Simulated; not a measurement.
Take HgS in the zinc blende structure (space group F-43m, No. 216; a = 5.9918 Å) as the base. Axes: x, y, z lie along the cube axes.

Structures relaxed with PBE, no spin-orbit coupling.

Base:

Simulated powder pattern, Cu Kα1, λ = 1.54056 Å (kinematic, ideal powder, no thermal factors, no anomalous dispersion; the 8 strongest lines at most, above 2 %, up to 2θ = 90°):

```
2θ (°)  I/Imax (%)    hkl
------  ----------  -----
25.73          100  (111)
29.80           35  (200)
42.64           52  (220)
50.48           49  (311)
68.16           20  (331)
70.19           13  (420)
78.07           18  (422)
83.83           16  (333)
```

After one change:

Simulated powder pattern, Cu Kα1, λ = 1.54056 Å (kinematic, ideal powder, no thermal factors, no anomalous dispersion; the 8 strongest lines at most, above 2 %, up to 2θ = 90°):

```
2θ (°)  I/Imax (%)
------  ----------
24.63          100
28.52           35
40.77           53
48.21           51
64.93           21
66.84           14
74.21           19
79.57           16
```

Task: Which change produced these results?
(A) uniaxial strain ε_xx = −1.40 %
(B) biaxial strain −2.12 %, plane normal [111], relaxed out of plane
(C) biaxial strain −3.86 %, plane normal [111], relaxed out of plane
(D) isotropic strain +4.39 %

Result: D, isotropic strain +4.39 %. Its volume per atom is 30.59 Å³ against 26.89 Å³, and its space group is F-43m (No. 216).

No phonon test of stability was made. All final runs are without spin polarisation.
